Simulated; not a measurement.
The starting structures come from a database of crystals and need not be the phases stable at ambient conditions.

## Curie temperature of NaCrO2 (R-3m, 4 atoms a cell, 10.2 Å³ an atom, 2 GPa at this level, U_eff moved by +1 eV, U_eff Cr 4.7 eV) from its couplings

These are PBEsol+U (plane waves, PAW) values and carry that method's errors.

The ferromagnetic order is imposed; it is stable against small rotations but was not shown to be the lowest. Real NaCrO2 is an antiferromagnet, so the Curie temperature is that of the model at this U_eff, not a property of the material.

Couplings at constrained moments on a 10×10×10 mesh, U_eff Cr 4.70 eV. Fermi-Dirac width 0.05 eV. Tables hold the largest couplings alone. The code flags the spin-wave stiffness as unsettled on this mesh, so distant couplings and the temperatures carry a mesh error.

The couplings belong to E = −Σ(i≠j) J_ij e_i·e_j (unit vectors, each pair twice).

```
site  partner  distance (Å)  neighbours  J (meV)
----  -------  ------------  ----------  -------
Cr2       Cr2          2.99           6     0.86
Cr2       Cr2          5.98           6    -0.19
```

The sum over all neighbours within the mesh's period is J₀ = 4.4 meV.

Problem. Give the mean-field Curie temperature for classical moments.

Solution. k_B T = (2/3) J₀, T = 2 × 4.4 meV / (3 × 0.08617 meV/K) = 34.0 K. Tyablikov's decoupling, which needs the whole spin-wave spectrum and not J₀ alone, gives 12 K, 36 % of it.
